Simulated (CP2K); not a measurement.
A self-consistent single point of TiS₂ (P-3m1, 3 atoms in the cell) with CP2K.

Method of the run: CP2K 2026.2 with PBE, GPW, DZVP-MOLOPT-SR-GTH basis, GTH-PBE potentials (GTH_POTENTIALS).

The change in words: lattice scaled by 0.98. Reference geometry:
```
CELL_PARAMETERS angstrom
      3.33975     0.00000     0.00000
     -1.66988     2.89231     0.00000
      0.00000     0.00000     5.58258
ATOMIC_POSITIONS crystal
  Ti 0.00000 0.00000 0.00000
  S  0.33333 0.66667 0.25000
  S  0.66667 0.33333 0.75000
```

Reference input (self-consistent single point, DFT PBE, GPW, DZVP-MOLOPT-SR-GTH basis, GTH-PBE potentials (GTH_POTENTIALS)): CUTOFF = 600 Ry; REL_CUTOFF = 50 Ry; SMEAR/METHOD = FERMI_DIRAC; ELECTRONIC_TEMPERATURE = 1160.45 K; KPOINTS/SCHEME = MONKHORST-PACK 11 11 6; GAMMA_CENTERED = T; XC_FUNCTIONAL = PBE; Ti/BASIS_SET = DZVP-MOLOPT-SR-GTH-q12; Ti/POTENTIAL = GTH-PBE-q12; S/BASIS_SET = DZVP-MOLOPT-SR-GTH-q6; S/POTENTIAL = GTH-PBE-q6; METHOD = GPW. This run's input differs from it in these lines:

```diff
@@ -64,4 +64,4 @@
     &CELL
-      ABC 3.33975400 3.33975417 5.58258000
-      ALPHA_BETA_GAMMA 90.00000000 90.00000000 119.99999834
+      ABC 3.27295900 3.27295920 5.47092800
+      ALPHA_BETA_GAMMA 90.00000000 90.00000000 120.00002834
       PERIODIC XYZ
```

Output (repeated stretches shortened):

```
 SCF WAVEFUNCTION OPTIMIZATION

  Step     Update method      Time    Convergence         Total energy    Change
     1 NoMix/Diag. 0.20E+00      -     1.78133444       -79.1918129020 -7.92E+01
     2 Broy./Diag. 0.20E+00      -     0.03171951       -79.3619180670 -1.70E-01
     3 Broy./Diag. 0.20E+00      -     0.06006409       -78.9473335563  4.15E-01
     4 Broy./Diag. 0.20E+00      -     0.05085352       -78.6165689105  3.31E-01
     5 Broy./Diag. 0.20E+00      -     0.04069315       -79.0019196777 -3.85E-01
     6 Broy./Diag. 0.20E+00      -     0.00691572       -78.6848935507  3.17E-01
   [... 8 lines left out ...]
    15 Broy./Diag. 0.20E+00      -     0.00000942       -78.7508668448 -4.48E-05
    16 Broy./Diag. 0.20E+00      -     0.00000106       -78.7509164795 -4.96E-05
    17 Broy./Diag. 0.20E+00      -     0.00000214       -78.7509353442 -1.89E-05
    18 Broy./Diag. 0.20E+00      -     0.00000010       -78.7509436473 -8.30E-06
  *** SCF run converged in    18 steps ***

  Overlap energy of the core charge distribution:               0.00000000000069
  Self energy of the core charge distribution:               -155.25818614923222
  Core Hamiltonian energy:                                     38.22010706903185
  Hartree energy:                                              50.24637919150364
  Exchange-correlation energy:                                -11.95860382106677
  Electronic entropic energy:                                  -0.00063993759160
  Fermi energy:                                                 0.28169163416855

  Total energy:                                               -78.75094364728984
  Total energy (extrapolated to T->0):                        -78.75062367849404

   [... lines left out ...]

 STRESS| Analytical stress tensor [bar]
 STRESS|                        x                   y                   z
 STRESS|      x        1.51033008392E+05   1.68943405651E+00  -2.38984176750E-01
 STRESS|      y        1.68943405651E+00   1.51034784800E+05   1.04780518745E-02
 STRESS|      z       -2.38984176750E-01   1.04780518745E-02   1.57287291766E+05
 STRESS| 1/3 Trace                                             1.53118361653E+05
```

The run converged in 18 iterations. Against the reference run the free energy goes up by 71.4 meV/atom, the pressure goes from 6.72 to 15.31 GPa and the largest force goes from 0.590 to 1.439 eV/Å.

The starting cell has typed, rounded lattice constants, without a prior relaxation at this level. Its lattice was rescaled by a random factor within 2.5 % of one. For this run, on top of that: lattice scaled by 0.98. Spin polarisation is off, so a magnetic state, if there is one, cannot be reached. Values carry the incompleteness of an atom-centred basis. With a pressure of about 15 GPa the cell is away from its equilibrium volume at this level. Forces in this geometry exceed 1 eV/Å.

Cost on one core of a shared machine: roughly 90 s.
